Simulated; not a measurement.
Starting structure for SiH3 on the 1x1 (111) surface of fcc Cu, one in a 2x2 cell, started at the site 'bridge Cu-Cu (span 2.6 Å)'.

```yaml
crystal:
  lattice:
    - [5.13360, 0.00000, 0.00000]
    - [-2.56680, 4.44582, 0.00000]
    - [0.00000, 0.00000, 25.50000]
  atoms:
    - { symbol: Cu, position: [0.16667, 0.33333, 0.37817] }
    - { symbol: Cu, position: [0.16667, 0.83333, 0.37817] }
    - { symbol: Cu, position: [0.66667, 0.33333, 0.37817] }
    - { symbol: Cu, position: [0.66667, 0.83333, 0.37817] }
    - { symbol: Cu, position: [0.33333, 0.16667, 0.45940] }
    - { symbol: Cu, position: [0.33333, 0.66667, 0.45940] }
    - { symbol: Cu, position: [0.83333, 0.16667, 0.45940] }
    - { symbol: Cu, position: [0.83333, 0.66667, 0.45940] }
    - { symbol: Cu, position: [0.00000, 0.00000, 0.54060] }
    - { symbol: Cu, position: [0.00000, 0.50000, 0.54060] }
    - { symbol: Cu, position: [0.50000, 0.00000, 0.54060] }
    - { symbol: Cu, position: [0.50000, 0.50000, 0.54060] }
    - { symbol: Cu, position: [0.16667, 0.33333, 0.62183] }
    - { symbol: Cu, position: [0.16667, 0.83333, 0.62183] }
    - { symbol: Cu, position: [0.66667, 0.33333, 0.62183] }
    - { symbol: Cu, position: [0.66667, 0.83333, 0.62183] }
    - { symbol: Si, position: [0.16667, 0.08333, 0.70497] }
    - { symbol: H, position: [0.43938, 0.08333, 0.72457] }
    - { symbol: H, position: [0.16667, 0.35605, 0.72457] }
    - { symbol: H, position: [0.89395, 0.81062, 0.72457] }
```

The numbers are results of PBE (plane waves to 420 eV, PAW), not measurements.

Model: 20-atom slab, 6.2 Å thick at the start under the adsorbate (thin: gaps and levels are the slab's own), 6x6x1 mesh, Fermi-Dirac 0.1 eV, dipole correction, 8 atoms held, the rest relaxed; no symmetry held; spin-polarised, no spin-orbit, no U, no dispersion correction. Held atoms (counted from 1): 1, 2, 3, 4, 5, 6, 7, 8.

**Question.** Which atoms move most when this structure relaxes, how far, and what energy is gained?

**Answer.** the energy falls by 0.20 eV. The run ends with a moment of 0.0 μB a cell. At the end it is bonded to 3 Cu. In PBE it is, or lies within 0.03 eV of, the lowest of the starts that converged. Moves over a fifth of the largest (Å, atoms counted from 1):

```json
[
 {"atom": "H18", "Δx": "0.13", "Δy": "1.24", "Δz": "0.21"},
 {"atom": "H20", "Δx": "1.03", "Δy": "0.37", "Δz": "0.22"},
 {"atom": "Si17", "Δx": "0.64", "Δy": "0.36", "Δz": "-0.13"},
 {"atom": "H19", "Δx": "-0.02", "Δy": "-0.06", "Δz": "-0.66"}
]
```

Path of the relaxation:

```json
[
 {"step": "1", "E − E_final (eV)": "0.204", "largest force component (eV/Å)": "0.666"},
 {"step": "4", "E − E_final (eV)": "0.129", "largest force component (eV/Å)": "0.082"},
 {"step": "7", "E − E_final (eV)": "0.077", "largest force component (eV/Å)": "0.097"},
 {"step": "10", "E − E_final (eV)": "0.053", "largest force component (eV/Å)": "0.010"},
 {"step": "14", "E − E_final (eV)": "0.046", "largest force component (eV/Å)": "0.060"},
 {"step": "17", "E − E_final (eV)": "0.017", "largest force component (eV/Å)": "0.070"},
 {"step": "22", "E − E_final (eV)": "0.003", "largest force component (eV/Å)": "0.029"},
 {"step": "25", "E − E_final (eV)": "0.000", "largest force component (eV/Å)": "0.025"}
]
```
